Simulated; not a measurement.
**Si (P6_3/mmc): band-edge transport data**

```xyz
4
Lattice="3.8323 0.0000 0.0000 -1.9161 3.3189 0.0000 0.0000 0.0000 6.3408" Properties=species:S:1:pos:R:3 pbc="T T T"
Si     0.0000     2.2126     0.3998
Si     1.9161     1.1063     5.9410
Si     1.9161     1.1063     3.5702
Si     0.0000     2.2126     2.7706
```

Method: r2SCAN with spin-orbit coupling, rigid bands (plane waves, PAW). How the cell was made: cell and atoms relaxed with r2SCAN.

The band gap is 0.59 eV. The electron conductivity mass (300 K, dilute) is 0.20 (x), 0.20 (y), 1.12 (z) mₑ and the hole conductivity mass (300 K, dilute) comes out as 0.38 (x), 0.38 (y), 0.56 (z) mₑ. The effective density of states N_c (300 K) comes out as 2.8e19 cm⁻³ and the effective density of states N_v (300 K) is 8.1e18 cm⁻³. The density-of-states mass, electrons is 1.06 mₑ, the density-of-states mass, holes is 0.47 mₑ and the Seebeck coefficient, n-type 1e19 cm⁻³, 300 K is -305 μV/K. The Seebeck coefficient, p-type 1e19 cm⁻³, 300 K comes out as 239 μV/K. The best p-type power factor at 300 K for τ = 10 fs (best axis; densities from 1e16 to 1e21 cm⁻³ tried, whether or not they can be reached) is 5.8 μW/(cm·K²) at 3e19 cm⁻³.

Rigid bands; masses and Seebeck coefficients take one relaxation time τ for all states and one kind of carrier; polarons and phonon drag are left out.

Si (P6_3/mmc) is not the form stable at room temperature and pressure; it is a metastable, high-pressure, high- or low-temperature or hypothetical form.
